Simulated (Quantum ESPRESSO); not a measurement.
**A self-consistent single point of Mg (P-3m1, 2 atoms in the cell) with Quantum ESPRESSO**

Method: LDA (PZ), GBRV 1.5 ultrasoft (LDA) pseudopotentials (plane waves; Quantum ESPRESSO).

Input as run:

```fortran
&control
    calculation = 'scf',
    prefix = 'Mg',
    outdir = './tmp',
    pseudo_dir = './',
    tprnfor = .true.,
    tstress = .true.,
/
&system
    ibrav = 4,
    celldm(1) = 6.04782310,
    celldm(3) = 1.6230528780,
    nat = 2,
    ntyp = 1,
    ecutwfc = 40,
    ecutrho = 200,
    occupations = 'smearing',
    smearing = 'fd',
    degauss = 0.0073499,
/
&electrons
    conv_thr = 1.0e-11,
    mixing_beta = 0.7,
/
ATOMIC_SPECIES
Mg    24.3050  mg_lda_v1.4.uspp.F.UPF
ATOMIC_POSITIONS angstrom
Mg    0.00000000    1.84773457    1.34859351
Mg    1.60018508    0.92386729    3.89577750
K_POINTS automatic
8 8 5  0 0 0
```

Log, with long lists cut:

```
     G-vector sticks info
     --------------------
     sticks:   dense  smooth     PW     G-vecs:    dense   smooth      PW
     Sum         499     409    121                14775    10587    1809

     bravais-lattice index     =            4
     lattice parameter (alat)  =       6.0478  a.u.
     unit-cell volume          =     310.9285 (a.u.)^3
     number of atoms/cell      =            2
     number of atomic types    =            1
     number of electrons       =        20.00
     number of Kohn-Sham states=           14
     kinetic-energy cutoff     =      40.0000  Ry
     charge density cutoff     =     200.0000  Ry
     scf convergence threshold =      1.0E-11
     mixing beta               =       0.7000
     number of iterations used =            8  plain     mixing
     Exchange-correlation=  SLA  PZ   NOGX NOGC
                           (   1   1   0   0   0   0   0)

     crystal axes: (cart. coord. in units of alat)
               a(1) = (   1.000000   0.000000   0.000000 )
               a(2) = (  -0.500000   0.866025   0.000000 )
               a(3) = (   0.000000   0.000000   1.623053 )

     reciprocal axes: (cart. coord. in units 2 pi/alat)
               b(1) = (  1.000000  0.577350 -0.000000 )
               b(2) = (  0.000000  1.154701  0.000000 )
               b(3) = (  0.000000 -0.000000  0.616123 )

     ./mg_lda_v1.4.uspp.F.UPF
     Pseudo is Ultrasoft, Zval = 10.0
     Using radial grid of  821 points,  7 beta functions with:
     Q(r) pseudized with  8 coefficients,  rinner =    1.200   1.200   1.200
                                                       1.200   1.200

     atomic species   valence    mass     pseudopotential
     Mg               10.00    24.30500     Mg( 1.00)

      6 Sym. Ops. (no inversion) found

   Cartesian axes

     site n.     atom                  positions (alat units)
         1        Mg     tau(   1) = (   0.0000000   0.5773503   0.4213867  )
         2        Mg     tau(   2) = (   0.5000000   0.2886751   1.2172897  )

     number of k points=    40  Fermi-Dirac smearing, width (Ry)=  0.0073
                       cart. coord. in units 2pi/alat
        k(    1) = (   0.0000000   0.0000000   0.0000000), wk =   0.0062500
        k(    2) = (   0.0000000   0.0000000   0.1232246), wk =   0.0125000
        k(    3) = (   0.0000000   0.0000000   0.2464491), wk =   0.0125000
   [... 37 lines left out ...]

     Dense  grid:    14775 G-vectors     FFT dimensions: (  27,  27,  45)

     Smooth grid:    10587 G-vectors     FFT dimensions: (  25,  25,  40)

     Initial potential from superposition of free atoms

     starting charge      19.3996, renormalised to      20.0000

     Self-consistent Calculation

     iteration #  1     ecut=    40.00 Ry     beta= 0.70
     Davidson diagonalization with overlap
     ethr =  1.00E-02,  avg # of iterations =  6.7

     total energy              =    -250.05619225 Ry
     estimated scf accuracy    <       0.29572165 Ry

     iteration #  2     ecut=    40.00 Ry     beta= 0.70
     Davidson diagonalization with overlap
     ethr =  1.48E-03,  avg # of iterations =  2.1

     total energy              =    -250.12447316 Ry
     estimated scf accuracy    <       0.00997794 Ry

     iteration #  3     ecut=    40.00 Ry     beta= 0.70
     Davidson diagonalization with overlap
     ethr =  4.99E-05,  avg # of iterations =  3.7

     total energy              =    -250.12510091 Ry
     estimated scf accuracy    <       0.00044941 Ry

   [... 4 blocks of this kind left out ...]

     iteration #  8     ecut=    40.00 Ry     beta= 0.70
     Davidson diagonalization with overlap
     ethr =  1.66E-11,  avg # of iterations =  1.7

     total energy              =    -250.12511790 Ry
     estimated scf accuracy    <          1.1E-09 Ry

     iteration #  9     ecut=    40.00 Ry     beta= 0.70
     Davidson diagonalization with overlap
     ethr =  5.73E-12,  avg # of iterations =  2.0

     End of self-consistent calculation

          k = 0.0000 0.0000 0.0000 (  1315 PWs)   bands (ev):

   -70.1349 -70.1318 -37.5877 -37.5562 -37.5562 -37.5548 -37.5512 -37.5512
    -1.7178   3.5556   3.9122  16.0637  16.0998  16.1024

          k = 0.0000 0.0000 0.1232 (  1310 PWs)   bands (ev):

   -70.1347 -70.1321 -37.5846 -37.5579 -37.5557 -37.5557 -37.5516 -37.5516
    -1.4943   1.7997   6.0543  14.9425  16.2396  16.2434

   [... 38 blocks of this kind left out ...]

     the Fermi energy is     5.2021 ev

!    total energy              =    -250.12511790 Ry
     estimated scf accuracy    <          1.7E-12 Ry
     smearing contrib. (-TS)   =      -0.00146207 Ry
     internal energy E=F+TS    =    -250.12365583 Ry

     The total energy is F=E-TS. E is the sum of the following terms:
     one-electron contribution =    -209.99690268 Ry
     hartree contribution      =     100.05552883 Ry
     xc contribution           =     -32.78995578 Ry
     ewald contribution        =    -107.39232619 Ry

     convergence has been achieved in   9 iterations

     Forces acting on atoms (cartesian axes, Ry/au):

     atom    1 type  1   force =     0.00000000    0.00000000   -0.00442157
     atom    2 type  1   force =     0.00000000   -0.00000000    0.00442157

     Total force =     0.006253     Total SCF correction =     0.000002

          total   stress  (Ry/bohr**3)                   (kbar)     P=      -21.77
  -0.00015017   0.00000000   0.00000000          -22.09        0.00        0.00
   0.00000000  -0.00015017  -0.00000000            0.00      -22.09       -0.00
   0.00000000  -0.00000000  -0.00014365            0.00       -0.00      -21.13

   JOB DONE.
```

The run converged in 9 iterations.

The starting cell has typed, rounded lattice constants, without a prior relaxation at this level. Its lattice was rescaled by up to half a per cent. One atom was moved a little off its site on purpose.
